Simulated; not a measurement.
**Point defect Co_Nb in metastable rock-salt NbN**

Computed with PBE, PAW (plane waves to 420 eV). The supercell holds 64 host sites (2×2×2 repeats of the unit cell), with a 4×4×4 shifted k-point sampling for the final energies. The relaxation kept the symmetry of the starting site. Site at the start: the Nb site. These values are not converged in cell size to better than tenths of an eV.  Spin–orbit coupling is left out, and no Hubbard U is applied to the open shells. Each state is the lowest found from its start.

Formation energies E_f are those of the neutral cell. Chemical conditions: Nb-rich (Δμ(Nb) = 0.00 eV, Δμ(Co) = -0.43 eV, bounded by Nb7Co6 (R-3m); only phases computed here count, gases as isolated molecules at 0 K). Reference phases: Co: hcp Co, ferromagnetic, Nb: bcc Nb.

```tsv
charge	moment (μB)	point group	largest move off a lattice site (Å)	E_f, Nb-rich (eV)	above the lowest spin state (eV, free energies with smearing entropy; E_f is extrapolated to zero smearing)
0	2.0	Oh	0.05	2.75	0.00
0	not spin-polarised	Oh	0.09	3.04	0.31
```

Point groups are those of the whole cell at tolerances of 0.03 and 0.1 Å ("near" where only the looser one holds); none is given for unsettled states.

Starting moments that weren't kept: charge 0 began with 4 μB and ended with 2.0.

All states together cost around 19 core-minutes (rough).
